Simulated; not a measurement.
Worked example: zone-centre phonon calculation of Mg2Sn (Fd-3m, 6 atoms in the cell).

Method: LDA (PW92), default PAW files made with PBE (plane waves).

```xyz
6
Lattice="0.0000 4.1533 4.1533 4.1533 0.0000 4.1533 4.1533 4.1533 0.0000" Properties=species:S:1:pos:R:3 pbc="T T T"
Mg     5.1916     5.1916     5.1916
Mg     5.1916     3.1150     3.1150
Mg     3.1150     3.1150     5.1916
Mg     3.1150     5.1916     3.1150
Sn     0.0000     0.0000     0.0000
Sn     2.0766     2.0766     2.0766
```

Reference input (self-consistent single point, DFT, LDA (PW92), plane waves, default PAW files made with PBE): basis.ecutwfc = 420 eV; kpoints.mp_grid.grid = 7 7 7; hamiltonian.xc = lda; hamiltonian.pseudopotentials = {kind: paw} (the program's default PAW files); scf.occupations.method = gaussian; scf.occupations.width = 0.1 eV. This run's input differs from it in these lines:

```diff
@@ -26,6 +26,6 @@
     width: 0.1 eV
-output:
-  forces: true
-  eigenvalues: true
-  stress: true
+  convergence:
+    dr2_threshold: 1.0e-09 eV
+phonons:
+  method: dfpt
```

Output, abridged:

```
SCF iter   1: F=—  HF=-19365.397212 eV  |F-HF|=—  |Δ(HF+E_count)|=         —  Δρ=6.82e-3  dr2=4.00e-2  ethr=1.77e-3  ⟨swp⟩=8.4  Hψ=17890  notcnv=0
all-band conjugate gradients solve this SCF's bands
preconditioner: auto → Kerker (q_TF=auto, 2.410 Å⁻¹)
SCF iter   2: F=—  HF=-19365.375038 eV  |F-HF|=—  |Δ(HF+E_count)|=   2.22e-2  Δρ=2.90e-3  dr2=1.10e-2  ethr=5.88e-5  ⟨swp⟩=2.3  Hψ=7780  notcnv=0  defer=1
   [... lines left out ...]
SCF iter   5: F=—  HF=-19365.371396 eV  |F-HF|=—  |Δ(HF+E_count)|=   6.05e-6  Δρ=4.19e-5  dr2=1.97e-6  ethr=3.60e-8  ⟨swp⟩=2.0  Hψ=5826  notcnv=0  defer=1
SCF iter   6: F=—  HF=-19365.371393 eV  |F-HF|=—  |Δ(HF+E_count)|=   2.88e-6  Δρ=1.20e-5  dr2=3.13e-7  ethr=2.89e-9  ⟨swp⟩=2.0  Hψ=5778  notcnv=0  defer=1
SCF iter   7: F=—  HF=-19365.371393 eV  |F-HF|=—  |Δ(HF+E_count)|=   7.15e-8  Δρ=2.51e-6  dr2=2.24e-8  ethr=4.61e-10  ⟨swp⟩=2.6  Hψ=5612  notcnv=0  defer=1
SCF iter   8: F=-19365.371393 eV  HF=-19365.371393 eV  |F-HF|=1.46e-10  |Δ(HF+E_count)|=   8.28e-9  Δρ=4.93e-7  dr2=3.95e-10  ethr=1.47e-12  ⟨swp⟩=10.7  Hψ=26260  notcnv=0
SCF 1 converged in 8 iterations: F = -19365.371393 eV  dr2 = 3.95e-10
DFPT response loops at Γ: preconditioner auto → Kerker (q_TF=auto, 2.410 Å⁻¹) (partly filled bands, converged f_vac=0.000) …
Free energy (F): -19365.371393 eV
Internal energy: -19365.351325 eV  (E = F + TS)
E sigma→0 (E₀):  -19365.361359 eV
Entropy (-TS):   -0.020068 eV (-3.345 meV/atom)
Fermi energy:    7.673437 eV
--- Phonons (Γ-DFPT): 2 representative perturbations + reference, on 100 of 343 k-points (Σ response iterations 10) ---
  k mesh reduced under 2 symmetry operations, with k and −k counted as one. Each operation leaves every solved perturbation unchanged …
  ASR residual: 1.032e-3 → 0.000e0 eV/Å²; symmetrization residual: 2.215e-7 eV/Å²
  ASR residual per site (eV/Å²): 3.98e-5 3.98e-5 3.98e-5 3.98e-5 1.03e-3 1.03e-3
  Γ frequencies (cm⁻¹): -80.16 -80.16 -80.16 0.00 0.00 0.00 36.18 36.18 36.18 78.25 78.25 78.25 185.70 185.70 266.65 266.65 266.65 358.65
  non-analytic LO–TO correction: not included (Born effective charges unavailable; polar crystals: no LO–TO splitting at Γ)
```

The run converged in 8 iterations. 

Summary of the result:
- Free energy E − TS (on the zero of these files) = -19365.3714 eV
- Fermi level (on the code's own zero) = 7.67 eV
- Zone-centre frequencies (cm⁻¹; negative means imaginary) = -80, -80, -80, 0, 0, 0, 36, 36, 36, 78, 78, 78, 186, 186, 267, 267, 267, 359

This cell is a hypothetical cubic Laves (C15) arrangement of Mg2Sn, metallic in this run. Ordinary Mg2Sn is a semiconductor with the antifluorite structure (Fm-3m), so these frequencies aren't those of the real material. The three imaginary modes mean that, at this level, mesh and smearing, the cell is not a minimum: symmetry holds the atoms in place. The starting cell comes from a database of computed structures, without a prior relaxation at this level. Its lattice was rescaled by up to half a per cent.

Cost on one core of a shared machine: roughly 4 min.

Keys are those of the program.
